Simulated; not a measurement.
The reference is MgO in the rock salt structure (space group Fm-3m, No. 225).

```
MgO
1.0
    0.00000     2.12693     2.12693
    2.12693     0.00000     2.12693
    2.12693     2.12693     0.00000
Mg O
1 1
Direct
  0.50000   0.50000   0.50000
  0.00000   0.00000   0.00000
```

Cartesian axes are those of the cell as printed.

Method: PBE (PAW; 420 eV plane waves; scalar-relativistic without spin-orbit coupling).

It is then changed as follows: uniaxial strain ε_xx = −0.91 %, all other strain components held at zero, atoms relaxed at fixed cell.

Predict the stress tensor and what it implies for the stiffness.

Stress of the strained cell less that of the base (GPa, compression positive):
```
   2.57    0.00    0.00
   0.00    0.83    0.00
   0.00    0.00    0.83
```

Then −Δσ_ii/ε with ε = -0.0091 gives relaxed-ion elastic constants: C11 ≈ 283 GPa, C12 ≈ 92 GPa and C13 ≈ 92 GPa.

Stability against distortions was not tested. The base started in P3_121 and relaxed to Fm-3m at this level.
